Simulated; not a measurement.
# (GaSb)6/(InAs)6 zinc blende (001) superlattice on GaSb +2.0%

A (001) superlattice of 6 double layers of GaSb and 6 of InAs (both in the zinc blende type), in-plane lattice that of GaSb strained by +2 %; the cell holds Ga6Sb6In6As6; its two interfaces are unlike, and offsets are their mean.

Levels used, each named beside its values: PBE (plane waves to 420 eV, PAW); r2SCAN (plane waves to 500 eV, PAW). Geometries and values that name no level are of the first. No spin–orbit coupling; with elements this heavy it can move edges by tenths of an eV. Its k-point mesh 7×7×1, Fermi–Dirac width 0.01 eV.

period: 36.34 Å
in-plane lattice vector: 4.488 Å
strain of bulk GaSb held on this lattice, in plane and along the normal: +2.11 %, then -1.97 %
strain of bulk InAs held on this lattice, in plane and along the normal: +2.58 %, then -2.85 %
PBE gap of the superlattice over the mesh and listed points off it: under 0.05 eV
r2SCAN gap of the superlattice over the mesh and listed points off it: under 0.05 eV

```xyz
24
Lattice="4.4876 0.0000 0.0000 0.0000 4.4876 0.0000 0.0000 0.0000 36.3406" Properties=species:S:1:pos:R:3 pbc="T T T"
Ga     0.0000     0.0000    -0.1135
Sb     2.2438     0.0000     1.4040
Ga     2.2438     2.2438     2.9222
Sb     0.0000     2.2438     4.4462
Ga     0.0000     0.0000     5.9675
Sb     2.2438     0.0000     7.4898
Ga     2.2438     2.2438     9.0143
Sb     0.0000     2.2438    10.5377
Ga     0.0000     0.0000    12.0649
Sb     2.2438     0.0000    13.5865
Ga     2.2438     2.2438    15.1157
Sb     0.0000     2.2438    16.6234
In     0.0000     0.0000    18.3664
As     2.2438     0.0000    19.8696
In     2.2438     2.2438    21.3811
As     0.0000     2.2438    22.8815
In     0.0000     0.0000    24.3893
As     2.2438     0.0000    25.8906
In     2.2438     2.2438    27.3960
As     0.0000     2.2438    28.8966
In     0.0000     0.0000    30.3997
As     2.2438     0.0000    31.9013
In     2.2438     2.2438    33.4030
As     0.0000     2.2438    34.9173
```
